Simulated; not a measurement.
Model: C(100) 2x1 dimer surface, 2 rows of 3 dimers, 6 layers, bottom layer H-capped and fixed; cell 10.1 x 7.5 Å; about 4 Å thick over the host's atoms, 24 atoms held. Computed with PBE-D3(BJ) (plane waves to 420 eV, PAW). Sampling: 1x2x1 k points. The slab states were run without spin polarisation. Slab thickness, cell and mesh are as stated and are not converged limits. Each barrier is the saddle point's height over the relaxed start (climbing-image NEB, finished by a saddle search where needed); no vibrational corrections are included. A partial Hessian shows a single imaginary mode at the top, within the atoms moved. The ends were relaxed from one prepared geometry each.

Consider this step: CH4 dissociates at its C-H bond, C on C and H on C (intradimer). Bonds to break: C(a0)-H(a1). Bonds to form or keep: C(56)-C(a0), C(57)-H(a1).

Relaxed start, atoms near the reaction:

```csv
atom,x (Å),y (Å),z (Å)
C(1),2.580,0.629,6.278
C(2),10.772,1.886,5.582
C(3),3.060,1.886,5.583
C(5),4.401,1.887,4.721
C(7),4.401,0.629,3.731
C(14),11.250,3.144,6.278
C(15),2.579,3.144,6.277
C(16),10.772,4.402,5.582
C(17),3.060,4.401,5.583
C(19),4.401,4.401,4.721
C(21),4.401,3.144,3.731
C(35),4.401,5.659,3.731
C(42),6.223,0.629,6.279
C(43),7.611,0.629,6.278
C(44),5.743,1.886,5.584
C(45),8.091,1.886,5.582
C(46),6.917,1.886,4.566
C(47),9.432,1.886,4.720
C(48),6.916,0.629,3.764
C(49),9.432,0.629,3.730
C(56),6.226,3.144,6.274
C(57),7.613,3.144,6.280
C(58),5.743,4.401,5.584
C(59),8.091,4.401,5.582
C(60),6.917,4.402,4.566
C(61),9.432,4.402,4.720
C(62),6.917,3.144,3.764
C(63),9.432,3.144,3.730
C(64),5.734,3.144,2.831
C(65),8.100,3.144,2.831
C(70),6.223,5.659,6.279
C(71),7.611,5.659,6.278
C(72),5.742,6.917,5.584
C(73),8.091,6.917,5.583
C(74),6.916,6.917,4.567
C(76),6.916,5.659,3.764
C(77),9.432,5.659,3.730
C(a0),4.603,2.974,9.261
H(a1),5.147,2.047,9.045
H(a2),5.286,3.826,9.168
H(a3),4.197,2.934,10.277
H(a4),3.776,3.088,8.549
```

Q: What does the calculation give for this step?

A: Barrier 1.68 eV forward and 5.24 eV back, reaction energy -3.56 eV.

Q: How long are the bonds that change, at the top of the path?

A: 
```
pair         start (Å)  top (Å)  end (Å)
-----------  ---------  -------  -------
C(56)-C(a0)       3.40     2.01     1.52
C(57)-H(a1)       3.86     1.78     1.09
C(a0)-H(a1)       1.10     1.26     2.70
```
